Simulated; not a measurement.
Cubic perovskite CsHgCl₃ was calculated with r²SCAN+rVV10 (PAW).

Run with plane-wave cutoff 560 eV, 10×10×10 k mesh, Fermi–Dirac smearing 0.05 eV, scalar-relativistic PAW data made under PBE.

The volume scan:

| V (Å³/atom) | E − E_lowest (meV/atom) |
|---|---|
| 27.679 | 14.30 |
| 28.268 | 6.18 |
| 28.857 | 1.54 |
| 29.446 | 0.00 |
| 30.035 | 1.19 |
| 30.624 | 4.81 |
| 31.213 | 10.57 |

Question: What bulk modulus B0 and pressure derivative B′ does a third-order Birch–Murnaghan fit give?

Answer: V0 = 29.472 Å³/atom, B0 = 37.0 GPa, B′ = 5.1 (fit to the energies at full precision).

Measured, for comparison: equilibrium volume per atom 31.67 Å³/atom (temperature not stated, no zero-point or thermal correction; as tabulated in Moreira and Dias (2007), arXiv:cond-mat/0703451). Computed (rounded) less measured: equilibrium volume per atom -6.9 %.

Note: the relaxation could not lower the start's symmetry, so the cell can be a saddle point above a distorted one.

At this level the cubic cell comes out metallic, with bands that overlap by about 0.15 eV, and the fit rests on that state. Spin–orbit coupling is not included; it can shift volumes and moduli.

Static lattice: no zero-point or thermal effects.

It cost very roughly 7 core-minutes of CPU time.
